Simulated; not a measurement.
**Ti under a change: strain tensor (xx, yy, zz, yz, xz, xy) = (−2.24, +0.50, +0.19, −0.45, +0.49, −0.34) %**

Consider Ti in the hcp (Mg type) structure (space group P6_3/mmc, No. 194; a = 2.9398 Å, c = 4.6540 Å; relaxed with 0.1 eV smearing). Axes: x lies along a and z along c of the hexagonal cell.

Now apply this change: the symmetric strain tensor [-0.0224 -0.0034 0.0049; -0.0034 0.0050 -0.0045; 0.0049 -0.0045 0.0019]; the atoms relax in the strained cell.

Calculations: PBE, PAW, 420 eV (no SOC). k-mesh 23×23×13 (Γ-centred); smearing 0.1 eV (Fermi–Dirac).

The volume per atom falls by 0.27 Å³, from 17.42 Å³ to 17.14 Å³ and the space group goes from P6_3/mmc (No. 194) to P-1 (No. 2). The shortest interatomic distance drops by 0.071 bohr (5.443 bohr → 5.372 bohr) and the energy increases by 3.9 meV/atom. The pressure goes from zero to 1.8 GPa and the band gap stays zero. The stress (xx, yy, zz, yz, xz, xy; compression positive) comes out as (3.3, 1.1, 0.9, 0.3, -0.4, 0.2) GPa.

Final structure:

```
Ti
1.0
    2.87393    -0.00985     0.01455
   -1.44550     2.56358    -0.01873
    0.02304    -0.02094     4.66284
Ti
2
Direct
  0.34155   0.67794   0.75002
  0.65845   0.32206   0.24998
```

Relaxations can't break the symmetry they start with, and stability was not tested. No spin polarisation for Ti.
